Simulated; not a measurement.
1T (CdI2-type) PtTe₂ was calculated with LC-ωPBE (PAW).

Numerical settings: plane-wave cutoff 460 eV, 9×9×6 k mesh (along the axes of the cell as run), Fermi–Dirac smearing 0.05 eV, scalar-relativistic PAW data made under PBE.

Computed at the level's own relaxed cell.

### Question
Predict the equilibrium lattice constant a and lattice parameter c.

### Answer

- equilibrium lattice constant a: 3.910 Å
- lattice parameter c: 6.786 Å

Measured, for comparison: lattice constant a 4.026 Å, lattice parameter c 5.221 Å (temperature not stated, no zero-point or thermal correction; as tabulated in Pelayo et al. (2023), arXiv:2312.15371). Computed (rounded) less measured: lattice constant a -2.9 %, lattice parameter c +30.0 %.

Note: the cell comes from a level without a dispersion term, which matters for the spacing of layers, chains or molecules; the cell has widely spaced layers and the level no dispersion term, so their spacing and the moduli can rest on weak binding.

Spin–orbit coupling is not included.

Static lattice: no zero-point or thermal effects.

Cost on a shared machine: about 5 core-hours (a rough figure).

The program is a code for electronic structure.
